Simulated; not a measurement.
## LiF under a change: tensor shear ε_xy = +0.86 %

Consider LiF in the rock salt structure (space group Fm-3m, No. 225; a = 4.068 Å). Axes: x, y, z lie along the cube axes.

The change: a pure shear with ε_xy = ε_yx = 0.0086, atoms relaxed at fixed cell.

All numbers come from Kohn–Sham DFT with the PBE functional, run with PAW and 420 eV plane waves, no SOC. Γ-centred 14×14×14 mesh, Fermi–Dirac width 0.05 eV.

The volume per atom hardly moves (8.42 Å³ against 8.41 Å³) and the shortest interatomic distance remains 2.034 Å. The energy grows by 0.5 meV/atom and the pressure (mean of the normal stresses, compression positive) stays essentially unchanged (0.00 GPa against 0.01 GPa). The band gap shrinks by 0.045 eV (8.83 eV → 8.78 eV) and the gap character is still direct at Γ. The electron mass stays 0.86 mₑ (at Γ) and the stress (xx, yy, zz, yz, xz, xy; compression positive) is (0.02, 0.02, -0.01, 0.00, 0.00, -1.04) GPa.

Final structure:

```xyz
2
Lattice="0.0175 2.0340 2.0340 2.0340 0.0175 2.0340 2.0515 2.0515 0.0000" Properties=species:S:1:pos:R:3 pbc="T T T"
Li     0.0000     0.0000     0.0000
F      2.0515     2.0515     2.0340
```

Cost of the whole job for the changed cell (relaxation, final SCF and bands): around 14 core-seconds (rough).

The cells carry an imposed strain or load. Masses are band curvatures over ±0.01 Å⁻¹ around the edge. Whether these cells are dynamically stable was not tested. k-point labels follow each cell's own Brillouin zone.
